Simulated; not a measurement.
## Li(Nb,Ta)O3 alloys, LiNbO3 type start, 40-atom cells

Cells and atoms relaxed. Order is of the mixed sites (0 random, negative unlike neighbours favoured); cells of high symmetry are ordered arrangements. Sheared cells and those that changed their type are left out. Enthalpies are against end members in the LiNbO3 type type. The LiNbO3 type type need not be the stable form of every end member, so that mixing against the stable forms can cost more.

Level of theory: PBE (plane waves to 420 eV, PAW). No spin–orbit coupling; the runs are not spin-polarised; PBE gaps are too small against experiment.

```
site fractions      space group  order in the first shell  volume (Å³/atom)  mixing enthalpy (meV a site of the first mixed sublattice)  PBE gap (eV)
------------------  -----------  ------------------------  ----------------  ----------------------------------------------------------  ------------
Nb 0.125, Ta 0.875           R3                     -0.14             10.84                                                           2          3.66
Nb 0.250, Ta 0.750           Cc                     +0.11             10.85                                                           3          3.62
Nb 0.500, Ta 0.500           Cc                      0.00             10.86                                                           5          3.57
Nb 0.750, Ta 0.250           Cc                     +0.11             10.88                                                           3          3.54
Nb 0.875, Ta 0.125           R3                     -0.14             10.90                                                           2          3.53
```
